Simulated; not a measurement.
The parent structure is ZrO2 in the fluorite structure (space group Fm-3m, No. 225; a = 5.116 Å). Axes: x, y, z lie along the cube axes.

Perturbation: tensile biaxial strain of 3.19 % in the plane normal to [111], as in epitaxy on a mismatched substrate; the out-of-plane cell vector and the atoms relax.

Levels (PAW): PBE (420 eV, no spin-orbit coupling); r2SCAN (500 eV, spin-orbit coupling left out); HSE06 (420 eV, spin-orbit coupling left out); PBE+SOC (420 eV, with spin-orbit coupling).

One geometry, relaxed with PBE, under each level:

| level | band gap | lowest conduction level above the VBM at special points | pressure |
|---|---|---|---|
| PBE | 3.27 eV | Γ 3.27 eV; L 3.61 eV; F 3.68 eV; S₂ 3.83 eV | -5.28 GPa |
| r2SCAN | [?] | [?] | [?] |
| HSE06 | 4.86 eV | Γ 4.86 eV; L 5.22 eV; F 5.23 eV | – |
| PBE+SOC | 3.27 eV | Γ 3.27 eV; L 3.61 eV; F 3.68 eV; S₂ 3.83 eV | -5.29 GPa |

Q: Give the withheld r2SCAN results.

A: 
- r2SCAN, band gap: 3.78 eV
- r2SCAN, lowest conduction level above the VBM at special points: Γ 3.78 eV; L 4.09 eV; F 4.15 eV; S₂ 4.29 eV
- r2SCAN, pressure: -9.25 GPa

Single points use the geometry relaxed with PBE. Their cutoffs differ, which shifts pressures a little. HSE06 was sampled on its mesh, a few special points and the semilocal edge points, so its gap is an upper bound. Differences between runs with and without spin-orbit coupling are approximate. No phonon test of stability was made. This is not the structure that ZrO2 has at room temperature and ambient pressure. k-point labels follow each cell's own Brillouin zone.
